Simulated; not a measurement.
## Cubic perovskite CsCaF3

Level of theory: PBE-D3(BJ) (plane waves, PAW).

Numerical settings: plane-wave cutoff 520 eV, scalar-relativistic PAW data made under PBE.

Cell (relaxed at this level):

```xyz
5
Lattice="4.5432 0.0000 0.0000 0.0000 4.5432 0.0000 0.0000 0.0000 4.5432" Properties=species:S:1:pos:R:3 pbc="T T T"
Cs     0.0000     0.0000     0.0000
Ca     2.2716     2.2716     2.2716
F      2.2716     0.0000     2.2716
F      0.0000     2.2716     2.2716
F      2.2716     2.2716     0.0000
```

```json
{
  "volume_per_atom": "18.76 Å³/atom",
  "equilibrium_lattice_constant_a": "4.543 Å"
}
```

Note: the relaxation could not lower the start's symmetry, so the cell can be a saddle point above a distorted one.

Spin–orbit coupling is not included.

Static lattice: no zero-point or thermal effects.

The result took roughly 80 core-seconds.
